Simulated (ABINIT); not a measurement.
ABINIT 10.0.3, DFT, PBE, plane waves, JTH v2.0 PBE PAW: Ca3AsN (from the phase in space group 221, mp-7223) (NCa3As), 5 atoms. Basis and mesh were picked for this test and aren't claimed converged.

```yaml
cell: 4.75, 4.75, 4.75 Å; 90, 90, 90°
task: scf
ecut: 20 Ha
pawecutdg: 40 Ha
nband: 32
k mesh (ngkpt): 4×4×4
shiftk: 0×0×0
nstep: 100
tolvrs: 1e-09
occopt: 7
tsmear: 0.002 Ha
prtwf: 0
prtden: 0
paral_kgb: 1
ranks over k-points and spins (np_spkpt): 2
ranks over bands (npband): 1
ranks over FFT planes (npfft): 1
bands a rank in one block (bandpp): 32
wfoptalg: 114
nline: 4 (default)
kptopt: 1 (default)
k-points after symmetry: 10
bands: 32
symmetry_operations: 48
```

Settings of this run: diemac = 12, iscf = 12, iprcel = 0, dielng = 1.07748; 2 ranks.

| iteration | deltaE (Ha) | residm | nres2 |
|---|---|---|---|
| 1 | -2.354E+02 | 7.700E-04 | 3.452E+01 |
| 2 | 9.064E-02 | 1.214E-04 | 3.740E+01 |
| 3 | -1.065E-02 | 1.895E-05 | 2.729E+01 |
| 4 | 2.150E-02 | 3.242E-05 | 2.988E+01 |
| 5 | -1.913E-02 | 5.005E-06 | 2.911E+01 |
| 6 | 1.546E-02 | 1.275E-05 | 3.062E+01 |
| 7 | -2.087E-02 | 3.327E-06 | 3.138E+01 |
| 8 | 1.604E-02 | 1.253E-05 | 3.242E+01 |
| 9 | -2.187E-02 | 3.476E-06 | 3.333E+01 |
| 10 | 1.775E-02 | 1.252E-05 | 3.406E+01 |
| 11 | -2.248E-02 | 3.576E-06 | 3.480E+01 |
| 12 | 1.943E-02 | 1.399E-05 | 3.530E+01 |
| 13 | -2.285E-02 | 3.631E-06 | 3.584E+01 |
| 14 | 2.072E-02 | 1.358E-05 | 3.617E+01 |
| … | … | … | … |
| 51 | -2.342E-02 | 3.718E-06 | 3.779E+01 |
| 52 | 2.342E-02 | 1.505E-05 | 3.779E+01 |
| 53 | -2.342E-02 | 3.718E-06 | 3.779E+01 |
| 54 | 2.342E-02 | 1.505E-05 | 3.779E+01 |
| 55 | -2.342E-02 | 3.718E-06 | 3.779E+01 |
| 56 | 2.342E-02 | 1.505E-05 | 3.779E+01 |
| 57 | -2.342E-02 | 3.718E-06 | 3.779E+01 |
| 58 | 2.342E-02 | 1.505E-05 | 3.779E+01 |
| … | … | … | … |
| 93 | -2.342E-02 | 3.718E-06 | 3.779E+01 |
| 94 | 2.342E-02 | 1.504E-05 | 3.779E+01 |
| 95 | -2.342E-02 | 3.718E-06 | 3.779E+01 |
| 96 | 2.342E-02 | 1.504E-05 | 3.779E+01 |
| 97 | -2.342E-02 | 3.718E-06 | 3.779E+01 |
| 98 | 2.342E-02 | 1.504E-05 | 3.779E+01 |
| 99 | -2.342E-02 | 3.718E-06 | 3.779E+01 |
| 100 | 2.342E-02 | 1.504E-05 | 3.779E+01 |

It was not converged within nstep = 100 iterations.

Question: Which change of settings makes this cycle converge?

Answer: Several could match; two computed here change iscf alone: iscf = 13 (20 SCF iterations) and iscf = 17, the default, with its default npulayit = 7 (11). Counts are of single runs.
